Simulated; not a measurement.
# Carrier doping in GeSe

Base system: GeSe (space group Pnma, No. 62; a = 10.961 Å, b = 3.876 Å, c = 4.432 Å; layered, stacked along the Cartesian x axis).

Carriers are added at fixed cell with a uniform background, and the atoms are relaxed at each doping, so the gap changes include those of the atomic positions; the Fermi–Dirac width is that of 300 K.

The values are results of PBE-D3(BJ) (PAW; 420 eV plane waves; without spin-orbit coupling), not measurements.

Notes on the quantities. Fermi level from band edge: Fermi level relative to the doped band's edge (positive inside the band; to 0.05 eV). Gap character: in the undoped crystal the lowest conduction band is almost level between Γ and 17 % along Γ–Z, so a switch between these two points means little.

```tsv
case	Fermi level from band edge	gap character	gap between the host's bands
undoped	–	indirect, Γ–Z (67 % along) → Γ–Z (17 % along)	0.73 eV
electrons 2.0×10^21 cm⁻³	+0.40 eV	indirect, Γ–Z (67 % along) → Γ–Z (17 % along)	0.66 eV
electrons 7.0×10^21 cm⁻³	+0.75 eV	–	0.45 eV
holes 2.0×10^21 cm⁻³	+0.35 eV	indirect, Γ–Z (67 % along) → Γ–Z (17 % along)	0.77 eV
holes 3.0×10^21 cm⁻³	+0.40 eV	indirect, Γ–Z (67 % along) → Γ	0.79 eV
holes 7.0×10^21 cm⁻³	+0.60 eV	indirect, Γ–Z (67 % along) → k = (0, 0, 0.091) in the run's primitive reciprocal basis	0.87 eV
```

Carriers are added with a uniform compensating background; total energy and stress of such cells depend on the potential's zero and are not compared; many-body gap narrowing is missing at this level. Stability against distortions was not tested. The D3 term's C6 switches between coordination references near this geometry, which can add small steps to energies.
